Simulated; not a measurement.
Take Ti₂InB₂ (space group P-6m2, No. 187; a = 3.056 Å, c = 7.829 Å) as the base. Axes: x lies along a and z along c of the hexagonal cell.

Method: PBEsol/PAW, no spin-orbit coupling.

Base values:

```
Property            Value
---------------  --------
Pressure          0.0 GPa
Volume per atom  12.66 Å³
```

Now apply this change: biaxial strain −2.73 %, plane normal [001], relaxed out of plane (Cartesian); in-plane vectors clamped, the third vector and the atoms free.

Task: Estimate the effect on the pressure.

Result: The pressure (mean of the normal stresses, compression positive) goes from zero to 8.4 GPa.

Task: Estimate the effect on the volume per atom.

Result: The volume per atom drops by 0.53 Å³ to 12.13 Å³.

No phonon test of stability was made. The final runs are not spin-polarised. An odd electron count without spin: Ti2InB2.
